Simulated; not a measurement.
Step 1 of the relaxation of Cl on the O site in bixbyite In2O3, charge +1: positions (Å) and forces (eV/Å). Computed with PBE, PAW (plane waves to 420 eV). 2×2×2 Γ-centred k-points, no spin polarisation. The relaxation began from host sites, with small random moves.

```
80
Lattice="10.2897 0.0000 0.0000 0.0000 10.2897 0.0000 0.0000 0.0000 10.2897" Properties=species:S:1:pos:R:3:forces:R:3 pbc="T T T"
In    -0.0189     2.5781     4.8531   -4.3014    3.7589   -6.2716
In     0.0475     2.6087     9.9361   -1.0061   -0.4488    0.3555
In    -0.0084     7.7205     0.3485    0.0184   -0.0300    0.0734
In     0.0054     7.7243     5.4946   -0.4196   -0.5890   -0.2358
In     0.3410    -0.0564     7.6980   -2.0128   -3.3774    3.3182
In     0.3406     5.1462     2.5681   -0.1161    0.1745    0.0225
In     2.6039     0.3949     5.1660    4.1012   -4.7174   -4.0048
In     2.5769     2.5647     2.5731   -0.1038    0.2794   -0.2760
In     2.5405     2.6194     7.7366    3.9198    2.1358    3.4513
In     2.5694     4.8029    -0.0055    0.4103    0.3101    0.4473
In     2.5787     5.4877     5.1481   -0.0852    0.3528   -0.1620
In     2.5707     7.7091     2.5690    0.0616    0.0630   -0.0218
In     2.5725     7.7262     7.7181    0.2768   -0.5018    0.1387
In     2.5748     9.9416    -0.0087    0.2077   -0.2998    0.4380
In     4.8041     0.0017     2.5680   -0.0940   -0.2741   -0.0830
In     4.8045     5.1486     7.7189    0.2416    0.3689    0.2263
In     5.1532     2.5740     0.3512   -0.0867    0.0917    0.0791
In     5.1428     2.5651     5.4980    0.3301    0.1738   -0.2634
In     5.1372     7.7129     4.7946    0.1769    0.0596   -0.0156
In     5.1427     7.7202     9.9331    0.0806   -0.0728    0.1432
In     5.4904     0.0084     7.7188    0.3912   -0.4592    0.1502
In     5.5019     5.1431     2.5740   -0.0587    0.0911   -0.0938
In     7.7142     0.3557     0.0043    0.0097   -0.0930   -0.1000
In     7.7112     2.5659     2.5738   -0.0153    0.2688   -0.2221
In     7.7241     2.5670     7.7151   -0.3470    0.1631    0.1354
In     7.7123     4.7900     5.1409   -0.0911    0.4269   -0.1208
In     7.7209     5.4968     0.0074   -0.1394    0.0045   -0.0444
In     7.7149     7.7162     2.5638   -0.1086    0.0117    0.0782
In     7.7151     7.7099     7.7220   -0.2665   -0.1117    0.0148
In     7.7093     9.9401     5.1408   -0.1330   -0.0972   -0.1848
In     9.9456    -0.0078     2.5711    0.0426    0.0577   -0.1092
In     9.9359     5.1502     7.7221   -0.1637    0.7340    0.0561
Cl     1.1598     1.5731     6.3028   -1.5871    0.9033    2.9467
O      1.1402     3.5533     1.2029    0.0980   -0.0064    0.0929
O      1.1403     6.7342     3.9421   -0.0066   -0.0489   -0.0478
O      1.1318     8.6928     9.0749   -0.0170    0.1231   -0.1170
O      1.2486     1.1187     3.5979   -0.5459    0.0547    0.0772
O      1.2395     4.0622     8.6992   -0.2003   -0.5797   -0.2943
O      1.2161     6.2748     6.7391   -0.0270   -0.0575    0.0108
O      1.2090     9.1631     1.5864    0.0183   -0.0331   -0.0527
O      1.5547     1.1613     9.1564    0.1545    0.7128   -0.8384
O      1.5303     3.9366     4.0172    0.4072   -0.3137    0.3600
O      1.5837     6.3483     1.1336   -0.0615    0.0316    0.0158
O      1.5591     9.0288     6.2724    0.2705    1.2233   -0.0933
O      3.5472     1.2137     1.1373   -0.0190    0.0098   -0.1146
O      3.5838     3.9601     6.3258   -0.5611   -0.6566   -0.3145
O      3.5493     6.3542     9.1619    0.0250    0.0719   -0.1461
O      3.5486     9.0759     4.0050   -0.0962    0.2704    0.2513
O      3.9284     1.0841     6.7033   -0.4913    0.6777    0.4140
O      3.9356     4.0186     1.5870   -0.1013   -0.1407    0.0358
O      3.9402     6.2723     3.5548   -0.1198   -0.0373    0.0372
O      3.9349     9.1633     8.7031   -0.1218    0.0760   -0.1596
O      3.9552     1.5662     3.9290    0.5702    0.4594    0.3728
O      4.0154     3.5620     9.0782   -0.2319   -0.2780   -0.1075
O      4.0149     6.7379     6.3479   -0.1503   -0.0599    0.1499
O      4.0123     8.7051     1.2030   -0.0579    0.0045    0.0445
O      6.2750     1.5969     9.0765    0.0706   -0.0635   -0.0730
O      6.2742     3.5569     3.9418   -0.0919   -0.2100    0.0782
O      6.2781     6.7310     1.2018    0.0185    0.0251    0.0305
O      6.2850     8.6926     6.3538   -0.1568    0.1224   -0.0242
O      6.3499     1.1422     1.5917   -0.0290   -0.0573    0.0146
O      6.3637     4.0094     6.7339    0.0066   -0.1612   -0.0099
O      6.3527     6.2879     8.6968   -0.0127   -0.1260    0.0360
O      6.3587     9.1605     3.5608   -0.0185    0.0273   -0.0626
O      6.7326     1.2061     6.2717   -0.0399    0.1460   -0.0097
O      6.7356     3.9274     1.1396    0.0458    0.0580   -0.0391
O      6.7347     6.3476     4.0045    0.0325    0.0609   -0.0029
O      6.7334     9.0751     9.1473    0.0243    0.2339    0.0996
O      8.7174     1.2528     3.9720    0.1644   -0.4552    0.7489
O      8.6933     3.9362     9.1488    0.2901   -0.0862    0.0056
O      8.6941     6.3596     6.2847    0.0860   -0.0752   -0.0858
O      8.6976     9.0870     1.1298    0.0110   -0.0381    0.0502
O      9.0917     1.1477     8.6424    0.3592    0.0237    0.0108
O      9.0824     4.0015     3.5535   -0.0338   -0.0349    0.1897
O      9.0740     6.2859     1.5870    0.0870   -0.0561    0.0356
O      9.0220     9.1472     6.7491    0.7436    0.3862   -0.1276
O      9.1483     1.5868     1.2046    0.2371    0.0765   -0.3186
O      9.1718     3.6109     6.3681    0.2794   -0.7500   -0.0568
O      9.1591     6.7410     9.0749    0.0354   -0.0792    0.0737
O      9.1552     8.7036     3.9431    0.0239    0.1720   -0.0054
```

The cell's energy here lies 4.04 eV above the relaxed end, reached after 6 steps.
